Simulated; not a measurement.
Starting structure for a constructed model of the (0001) surface of hcp Hf, a pseudomorphic layer of Sc in the host's stacking (bottom of the slab: a bare face, its two planes held).

```xyz
7
Lattice="3.2049 0.0000 0.0000 -1.6024 2.7755 0.0000 0.0000 0.0000 32.0000" Properties=species:S:1:pos:R:3 pbc="T T T"
Hf     1.6024     0.9252     8.1394
Hf     0.0000     1.8503    10.6730
Hf     1.6024     0.9252    13.2067
Hf     0.0000     1.8503    15.7403
Hf     1.6024     0.9252    18.2739
Hf     0.0000     1.8503    20.8075
Sc     1.6024     0.9252    23.8606
```

Level of theory: PBE (plane waves to 420 eV, PAW).

Slab: 7 atoms, 15.7 Å thick at the start; k 13x13x1, smearing 0.1 eV, dipole-corrected; 2 atoms held, the rest relaxed; held to the start's symmetry, so lower structures may exist; no spin, no spin-orbit, no U. Held atoms (counted from 1): 1, 2.

Question: Which atoms move most when this structure relaxes, how far, and what energy is gained?

Answer: the energy falls by 0.28 eV. It is one candidate, not shown to be the stable structure of the face. Moves over a fifth of the largest (Å, atoms counted from 1):

| atom | Δx | Δy | Δz |
|---|---|---|---|
| Sc7 | 0.00 | 0.00 | -0.54 |

Path of the relaxation:

```
step  E − E_final (eV)  largest force component (eV/Å)
----  ----------------  ------------------------------
1                0.281                           0.792
2                0.093                           0.521
3                0.010                           0.124
4                0.001                           0.053
5                0.000                           0.010
```
